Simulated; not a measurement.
An input (r2SCAN (plane waves to 500 eV, PAW, spin-orbit coupling left out)):

Input:
```yaml
crystal:
  lattice:
    - [0, 2.964213991, 2.964213991]
    - [2.964213991, 0, 2.964213991]
    - [2.964213991, 2.964213991, 0]
  atoms:
    - { symbol: S, position: [0.25, 0.25, 0.25] }
    - { symbol: Hg, position: [0, 0, 0] }
basis: { ecutwfc: 500, ecutrho_ratio: 4, xc_grid: 4, fft_grid_basis: typed }
kpoints: { mp_grid: { grid: [10, 10, 10] } }
hamiltonian:
  xc: r2scan
  dispersion: none
  pseudopotentials: { kind: paw }
scf: { occupations: { method: fermi_dirac, width: 0.05 }, convergence: { dr2_threshold: 0.0000000002 } }
output: { forces: true, stress: true }
```

Problem. Which symmetry and how many k-points will the program report, and about how many plane waves at Γ?

Solution. Space group F-43m (ITA 216) with 24 operations, k-points 47 of 1000, and 1363 plane waves at Γ.

No phonon test of stability was made. The final runs are not spin-polarised. The cell is HgS in the zinc blende structure (space group F-43m, No. 216).
